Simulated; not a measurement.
# A computed series for ZnO: response to strain

Start from ZnO in the wurtzite structure (space group P6_3mc, No. 186; a = 3.187 Å, c = 5.153 Å). Axes: x lies along a and z along c of the hexagonal cell.

Strains are applied to the cell and any free atomic positions relax.

Method: LDA, PAW, cutoff 420 eV, scalar-relativistic without spin-orbit coupling.

Candidates:
(a) uniaxial strain ε_xx = −2.40 %
(b) uniaxial strain ε_xx = −3.00 %
(c) uniaxial strain ε_xx = −0.60 %
(d) uniaxial strain ε_xx = −1.20 %

Notes on the quantities. energy relative to the base: free energy F.

**Question.** Order them by energy relative to the base, highest first.

**Answer.** (b) uniaxial strain ε_xx = −3.00 % (+7.1 meV/atom), (a) uniaxial strain ε_xx = −2.40 % (+4.5 meV/atom), (d) uniaxial strain ε_xx = −1.20 % (+1.1 meV/atom), (c) uniaxial strain ε_xx = −0.60 % (+0.3 meV/atom)

No phonon test of stability was made.
